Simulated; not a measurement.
Results of r²SCAN+rVV10 (PAW) for AlCl3 (C2/m, No. 12).

Run with plane-wave cutoff 560 eV, 8×8×6 k mesh (along the axes of the cell as run), Fermi–Dirac smearing 0.01 eV, scalar-relativistic PAW data made under PBE.

Cell (relaxed at this level):

```
AlCl3
1.0
    5.12648     2.96191     0.00004
    5.12648    -2.96191    -0.00004
    0.00000    -1.92861    -5.80924
Al Cl
2 6
Direct
  0.83347   0.83347   0.00000
  0.16653   0.16653   0.00000
  0.78345   0.21655   0.77063
  0.21655   0.78345   0.22937
  0.42600   0.93044   0.77270
  0.93044   0.42600   0.22730
  0.57400   0.06956   0.22730
  0.06956   0.57400   0.77270
```

What does this level give for the band gap, smallest direct gap on the k points sampled, bulk modulus and direct gap at Γ?


* **band gap**: 5.77 eV (indirect)
* **smallest direct gap on the k points sampled**: 5.86 eV
* **bulk modulus**: 19.7 GPa
* **direct gap at Γ**: 6.34 eV

Note: the bulk modulus comes from volumes at which shape and atoms were relaxed.

The computed numbers hold no vibrational or temperature effects.
